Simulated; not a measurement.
Structure of liquid or glassy (it is in mid-quench) Si45N60 (periodic cell): The frame is taken from the quench, at a set temperature of 2392 K (mean kinetic temperature of the ramp that ends there 2799 K), run with the CHGNet potential and a short-range wall. N atoms were pushed apart under 1.9 Å during the dynamics, to hinder bonds among them. The volume is set by the preparation, not predicted. It is a model cell: composition and starting density were chosen by hand, and all elements were melted together. Levels lie close to the Fermi energy in this frame, and no moments were tried. The stretch lasted under a few ps.

```xyz
105
Lattice="10.4613 0.0000 0.0000 0.0000 10.4613 0.0000 0.0000 0.0000 10.4613" Properties=species:S:1:pos:R:3 pbc="T T T"
Si     2.0064     0.6085     7.0057
Si     5.8221     7.8257     6.2097
Si     1.2719     3.2758     2.8048
Si     9.0561     4.6049     4.2626
Si     7.5223     6.0377     5.5590
Si     4.6318     2.9979     6.7981
Si     7.7160     5.5524     9.3882
Si     7.6223     3.0563     6.2798
Si    10.3471     1.9183     5.2391
Si     7.8884     1.0647     3.7708
Si     8.7368     8.9645     1.7950
Si     3.5882     3.0325     9.6175
Si     4.5985    10.4137     0.0881
Si     4.6490    10.4303     3.1605
Si     7.7053     0.7188     0.0911
Si     6.2740     0.3375     5.7410
Si     2.3139     4.9691     9.5788
Si     0.4886     9.7696     4.0420
Si     1.9800     8.4245     5.5388
Si     6.4621     2.8427     9.1190
Si     4.0451     9.8860     7.2711
Si     5.9082     8.4702     0.2542
Si     3.2972     7.9828     9.3567
Si     6.4979     2.8195     1.7202
Si     0.8503     9.3754     0.3053
Si     9.9652     4.3881     0.4257
Si     1.5217     6.9849     0.3565
Si     7.9681     5.4581     2.0883
Si     1.4159     3.1021     7.0395
Si     1.0932     4.7178     4.7990
Si     3.5733     3.8363     2.8976
Si     9.1854     2.7401     8.5992
Si     4.3050     5.8348     5.5122
Si     4.6321     5.8030     8.6273
Si     2.6034     8.0756     2.9742
Si     2.9042     0.9516     1.6316
Si     9.2960     7.9546     9.1938
Si     8.8870     8.8839     6.0632
Si     9.9636     0.2278     8.2291
Si     5.6191     7.5565     3.1342
Si     2.6345     5.8354     6.8351
Si    10.2101     1.2172     1.9757
Si     0.0762     6.4644     2.6350
Si     5.1812     2.3449     4.3309
Si     5.3016     5.0725     0.5289
N      2.2311     9.4659     4.0398
N      6.4271    10.0603    10.4592
N      8.3081     4.5762     5.9191
N      0.0169     2.8449     1.3334
N      6.3096     4.4328     8.9302
N      9.1241     4.4128     9.2959
N      0.2435     7.2063     8.6259
N      5.9094     6.5242     5.0816
N      2.4771     8.4977     0.2864
N     10.3362     5.5863     4.1811
N      1.1337     5.2031     0.2570
N      4.5293     3.7384     4.1760
N      6.9869     5.9234     0.4023
N      4.6240     8.7571     3.6444
N      2.7540     6.5330     8.6077
N      3.7884     9.9913     1.7004
N      2.4560     9.3033     6.8804
N      7.0663     8.3211     1.8918
N      0.0981     6.2815     7.7070
N      7.6494     9.9727     5.1052
N      3.9128     4.7269    10.0003
N      1.1177     0.5072     1.6610
N      0.1454     8.4599     5.1791
N      9.7971     0.3575     3.5201
N      5.0494     2.1546     8.3989
N      4.2334     9.6600     9.0695
N      4.7780     0.7641     4.9494
N     10.3038     2.8994     7.3195
N      5.3747     9.5137     6.2499
N      6.3374     1.7039     3.0831
N      3.6522     1.3652     0.1714
N      8.4736     2.1610     4.8867
N      0.9500     3.1430     4.5202
N      9.7090     8.6923     0.2815
N      7.9729     5.8151     3.8765
N      9.4877     5.5249     1.5124
N      2.8597     2.1643     6.8568
N      0.2534     0.4478     6.5245
N      8.1616     6.9710     8.9163
N      2.0410     3.3455     8.9065
N      7.6874     2.7585     7.9302
N      7.6583     7.5849     6.2567
N      7.9110     3.7123     2.4371
N      6.9384     2.2915     0.3722
N      4.6357     7.2348    10.2509
N      2.8786     2.3418     2.6737
N      1.9739     7.0065     2.0319
N      2.1634     4.5580     3.0619
N      1.0160    10.2795     8.9263
N      8.4142     0.4816     1.6436
N      4.9034     5.7308     2.1432
N      1.4041     4.5673     6.4413
N      8.9956     1.1579     9.2072
N     10.2337     8.1521     2.5458
N      9.2197     9.0347     7.8058
N      4.0765     4.7031     6.9842
N      4.5881     7.1508     7.2970
N      4.9623     3.6528     1.7246
N      2.7623     6.8730     5.1418
N      6.0741     3.0752     5.8319
```

Method: PBE, scalar-relativistic without spin-orbit coupling (plane waves to 420 eV, PAW). Sampling: the zone centre alone; Fermi-Dirac width 0.1 eV; no spin polarisation. One k-point is coarse where levels lie close to the Fermi energy, as here: forces can move by some tenths of an eV/Å on a denser mesh.

Problem. What static pressure (without the ions' kinetic part) does the frame have on this sampling and cutoff?

Solution. 6.41 GPa

Problem. Which atoms bear the largest forces, and how large is the r.m.s. force component?

Solution. N89 (11.59 eV/Å along [0.15, -0.31, -0.94]), Si24 (10.32 eV/Å along [-0.08, 0.46, 0.88]), N78 (7.96 eV/Å along [-0.46, -0.89, -0.03]), N50 (7.83 eV/Å along [-0.22, 0.98, 0.02]), N67 (7.81 eV/Å along [0.68, -0.63, -0.37]), N97 (7.70 eV/Å along [0.39, 0.87, -0.30]), N93 (7.47 eV/Å along [-0.34, 0.90, 0.28]), Si12 (7.46 eV/Å along [0.20, -0.97, -0.14]). The r.m.s. component is 2.62 eV/Å.
